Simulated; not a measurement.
Data:

```
CELL_PARAMETERS angstrom
      0.00000     1.76678     1.91803
      1.76678     0.00000     1.91803
      1.76678     1.76678     0.00000
ATOMIC_POSITIONS crystal
  C  0.00000 0.00000 0.00000
  C  0.25000 0.25000 0.25000
```

All values below come from PBE, rigid bands (plane waves, PAW, scalar-relativistic). Condition of this run: uniaxial stress along [001] of -77 GPa (compression positive) (the target of the relaxation). Cell: cell and atoms relaxed with PBEsol, then loaded as said.

**Question.** Predict the electron conductivity mass (n e² τ/σ) at 300 K, by direction if it differs.

**Answer.** 0.49 (x), 0.49 (y), 0.30 (z) mₑ.

**Question.** What conductivity effective mass do dilute holes have at 300 K?

**Answer.** 0.46 (x), 0.46 (y), 0.29 (z) mₑ.

**Question.** And the band gap?

**Answer.** 3.01 eV at this level; semilocal functionals usually fall short of the measured gap.

Rigid bands, one relaxation time for all states, no polarons. Spin-orbit coupling is left out. Geometry: cell and atoms relaxed with PBEsol.
